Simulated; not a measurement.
**W(C,N) alloys, WC type start, 16-atom cells**

Cells and atoms relaxed. Order is of the mixed sites (0 random, negative unlike neighbours favoured); cells of high symmetry are ordered arrangements. Sheared cells and those that changed their type are left out. Enthalpies are against end members in the WC type type. The WC type type need not be the stable form of every end member, so that mixing against the stable forms can cost more.

Level of theory: PBE (plane waves to 420 eV, PAW). Scalar-relativistic, without spin–orbit coupling; with elements this heavy it can move edges by tenths of an eV.

```
site fractions        space group  order in the first shell  volume (Å³/atom)  mixing enthalpy (meV a site of the first mixed sublattice)
--------------------  -----------  ------------------------  ----------------  ----------------------------------------------------------
(1) C 0.125, N 0.875           C2                     -0.14             10.36                                                         -53
(2) C 0.250, N 0.750         Imm2                      0.00             10.38                                                        -101
(3) C 0.500, N 0.500           C2                      0.00             10.41                                                        -171
(4) C 0.500, N 0.500         Imm2                     -0.50             10.41                                                        -159
(5) C 0.500, N 0.500        P-6m2                     +0.50             10.41                                                        -184
(6) C 0.750, N 0.250         Imm2                      0.00             10.45                                                        -184
(7) C 0.875, N 0.125         Fmm2                     -0.14             10.48                                                        -126
```
